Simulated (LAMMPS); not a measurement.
MD of Mo (bcc) at zero pressure, 250 atoms, as a crystal; each row is its own run.

Model: MD with a machine-learned potential, pair style snap, file Mo_Chen_PRM2017.snap, run in LAMMPS.

| T (K) | enthalpy (eV/atom) |
|---|---|
| 200 | -22.354 |
| 300 | -22.328 |
| 1300 | -22.052 |
| 2170 | -21.779 |
| 2610 | -21.619 |

Q: Fit a straight line, y = a + b x, to these rows (x is the first column, y the second) and predict the run at x = 1740.

A: Least squares gives a = -22.423 and b = 0.0003014. At x = 1740 the fit predicts -21.899 eV/atom. The run itself gave -21.926 ± 0.002 eV/atom, so the fit is 27 meV/atom high.

Caution (rows 1740; 2170; 2610): a run this short can hold a crystal over, or a liquid under, the potential's own melting point, which these runs don't give.
